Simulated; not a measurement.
Antifluorite Li2Te, treated with r²SCAN-D4 (plane waves, PAW).

Numerical settings: plane-wave cutoff 560 eV, 10×10×10 k mesh, Fermi–Dirac smearing 0.01 eV, scalar-relativistic PAW data made under PBE.

The volume scan:

| V (Å³/atom) | E − E_lowest (meV/atom) | P (GPa) |
|---|---|---|
| 21.379 | 7.77 | 1.915 |
| 21.834 | 3.34 | 1.214 |
| 22.289 | 0.81 | 0.579 |
| 22.744 | 0.00 | 0.003 |
| 23.198 | 0.74 | -0.518 |
| 23.653 | 2.90 | -0.991 |
| 24.108 | 6.34 | -1.421 |

Question: Estimate the bulk modulus and its pressure derivative from these points.

Answer: V0 = 22.746 Å³/atom, B0 = 27.4 GPa, B′ = 3.9 (fit to the energies at full precision).

Measured, for comparison: equilibrium volume per atom 23.06 Å³/atom (temperature not stated, not corrected to a static lattice; as tabulated in Syrotyuk et al. (2015), arXiv:1510.06546). Computed (rounded) less measured: equilibrium volume per atom -1.3 %. A static lattice is as a rule a little smaller and stiffer than an uncorrected measurement, which narrows the difference in the equilibrium volume per atom and would widen misses of the other sign.

Spin–orbit coupling is not included.

Static lattice: no zero-point or thermal effects.

The program is a first-principles code.
